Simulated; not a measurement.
All values below come from PBE with D3(BJ) dispersion (plane waves to 420 eV, PAW).

Plane-averaged electrostatic potential energy along the normal, in eV from the highest filled level, for N2 on the (111) surface of silicon (2x2 Si adatom at T4; a constructed slab, bottom: 4 H on 4 bottom sites), one in a cell of 52 Å², started at the site 'over Si at depth 1.3 Å':

```csv
z (Å),V (eV)
5.20,4.75
5.49,4.75
5.78,4.75
6.07,4.75
6.36,4.75
6.64,4.75
6.93,4.75
7.22,4.75
7.51,4.75
7.80,4.74
8.09,4.72
8.38,4.68
8.67,4.58
8.96,4.33
9.24,3.65
9.53,2.35
9.82,2.48
10.11,2.11
10.40,-0.47
10.69,-4.72
10.98,-8.21
11.27,-10.40
11.56,-11.01
11.84,-9.46
12.13,-6.74
12.42,-2.74
12.71,0.81
13.00,2.13
13.29,1.62
13.58,-0.97
13.87,-5.14
14.16,-8.53
14.44,-10.69
14.73,-11.10
15.02,-9.37
15.31,-6.48
15.60,-2.40
15.89,0.96
16.18,2.06
16.47,1.28
16.76,-1.72
17.04,-6.13
17.33,-9.62
17.62,-11.15
17.91,-10.62
18.20,-8.30
18.49,-5.30
18.78,-1.79
19.07,1.01
19.36,1.63
19.64,0.44
19.93,-2.04
20.22,-5.59
20.51,-8.91
20.80,-10.82
21.09,-10.34
21.38,-7.86
21.67,-4.86
21.96,-2.37
22.24,-0.82
22.53,0.63
22.82,1.91
23.11,3.02
23.40,3.23
23.69,2.87
23.98,2.96
24.27,3.53
24.56,3.48
24.84,3.04
25.13,3.31
25.42,4.14
25.71,4.71
26.00,4.87
26.29,4.93
26.58,4.95
26.87,4.95
27.16,4.95
27.44,4.96
27.73,4.96
28.02,4.96
28.31,4.96
28.60,4.96
28.89,4.96
29.18,4.96
```

Set-up: 39 atoms, 12.9 Å thick at the start with caps and adatoms under the adsorbate (thin: gaps and levels are the slab's own); mesh 3x3x1; 0.01 eV smearing; dipole correction on; 20 atoms held, the rest relaxed; start symmetry kept, larger cells not searched; no spin, no spin-orbit, no U. At the end no host atom lies within bonding distance. In D3-corrected PBE it is, or lies within 0.03 eV of, the lowest of the starts that converged.

The vacuum level lies 4.96 eV above the highest filled level over the top face and 4.75 eV above it under the bottom face.
